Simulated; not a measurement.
Input and output of a self-consistent single point for Cs3Sb (Imm2, 4 atoms in the cell) (unnamed code).

Level of theory: LDA (PW92), default PAW files made with PBE (plane waves; the unnamed code).

The change in words: 1 x 1 x 1 supercell, one Cs atom moved by 0.02 angstrom along z. Reference geometry:
```
CELL_PARAMETERS angstrom
      0.00000     4.59967     4.59967
      4.59967     0.00000     4.59967
      4.59967     4.59967     0.00000
ATOMIC_POSITIONS crystal
  Cs 0.75000 0.75000 0.75000
  Cs 0.25000 0.25000 0.25000
  Cs 0.50000 0.50000 0.50000
  Sb 0.00000 0.00000 0.00000
```

Reference input (self-consistent single point, DFT, LDA (PW92), plane waves, default PAW files made with PBE): basis.ecutwfc = 420 eV; kpoints.mp_grid.grid = 5 5 5; hamiltonian.xc = lda; hamiltonian.pseudopotentials = {kind: paw} (the program's default PAW files); scf.occupations.method = fermi_dirac; scf.occupations.width = 0.02 eV. This run's input differs from it in these lines:

```diff
@@ -6,3 +6,3 @@
   atoms:
-    - { symbol: Cs, position_ang: [6.899499, 6.899499, 6.899499] }
+    - { symbol: Cs, position_ang: [6.899499, 6.899499, 6.919498] }
     - { symbol: Cs, position_ang: [2.299833, 2.299833, 2.299833] }
```

Output (repeated stretches shortened):

```
SCF iter   1: F=—  HF=-22852.208591 eV  |F-HF|=—  |Δ(HF+E_count)|=         —  Δρ=3.82e-3  dr2=1.80e-2  ethr=1.77e-3  ⟨swp⟩=11.0  Hψ=3824  notcnv=0
all-band conjugate gradients solve this SCF's bands
preconditioner: auto → Resta (q_TF=auto, 2.113 Å⁻¹)
SCF iter   2: F=—  HF=-22852.204905 eV  |F-HF|=—  |Δ(HF+E_count)|=   3.69e-3  Δρ=1.89e-3  dr2=5.31e-3  ethr=4.28e-5  ⟨swp⟩=3.6  Hψ=1546  notcnv=0  defer=26
SCF iter   3: F=—  HF=-22852.203780 eV  |F-HF|=—  |Δ(HF+E_count)|=   1.13e-3  Δρ=3.14e-4  dr2=3.38e-4  ethr=1.26e-5  ⟨swp⟩=2.9  Hψ=1188  notcnv=0  defer=26
SCF iter   4: F=—  HF=-22852.203727 eV  |F-HF|=—  |Δ(HF+E_count)|=   5.28e-5  Δρ=1.08e-4  dr2=6.27e-5  ethr=8.06e-7  ⟨swp⟩=2.0  Hψ=1243  notcnv=0  defer=26
SCF iter   5: F=—  HF=-22852.203762 eV  |F-HF|=—  |Δ(HF+E_count)|=   3.45e-5  Δρ=2.79e-5  dr2=1.77e-6  ethr=1.49e-7  ⟨swp⟩=2.0  Hψ=783  notcnv=0  defer=26
SCF iter   6: F=-22852.203762 eV  HF=-22852.203762 eV  |F-HF|=9.45e-9  |Δ(HF+E_count)|=   5.32e-7  Δρ=4.83e-6  dr2=4.89e-8  ethr=2.38e-10  ⟨swp⟩=10.2  Hψ=3939  notcnv=0
SCF 1 converged in 6 iterations: F = -22852.203762 eV  dr2 = 4.89e-8
Free energy (F): -22852.203762 eV
Internal energy: -22852.203762 eV  (E = F + TS)
E sigma→0 (E₀):  -22852.203762 eV
Entropy (-TS):   -0.000000 eV (-0.000 meV/atom)
Fermi energy:    6.113968 eV
--- Forces (eV/Å), atoms counted from 1 ---
  atom   1  Cs     0.00000000     0.00000000    -0.02262792
  atom   2  Cs    -0.00000000     0.00000000     0.00402342
  atom   3  Cs     0.00000000    -0.00000000     0.00787313
  atom   4  Sb     0.00000000     0.00000000     0.01072706
--- Stress (GPa, compression-positive) ---
       -1.397275      -0.010492       0.000000
       -0.010492      -1.397275       0.000000
       -0.000000       0.000000      -1.397638
  P = ⅓ Tr σ = -1.3974 GPa (-13.974 kbar)
  The stress holds the Pulay correction. Without it, at fixed plane waves, as pw.x and ABINIT print it: P = -1.4026 GPa
```

The run converged in 6 iterations. Against the reference run the free energy is nearly the same (within 1 meV/atom), the pressure stays at -1.40 GPa, the largest force goes from 0.000 to 0.023 eV/Å and the gap on the mesh hardly changes (0.567 to 0.566 eV).

The starting cell comes from a database of computed structures (which also holds hypothetical and non-ambient phases and stackings), without a prior relaxation at this level. Its lattice was rescaled by up to half a per cent. For this run, on top of that: 1 x 1 x 1 supercell, one Cs atom moved by 0.02 angstrom along z. Spin-orbit coupling is off. The unnamed code's pressure includes its estimate of the finite-basis (Pulay) stress.

Keys are those of the unnamed code.
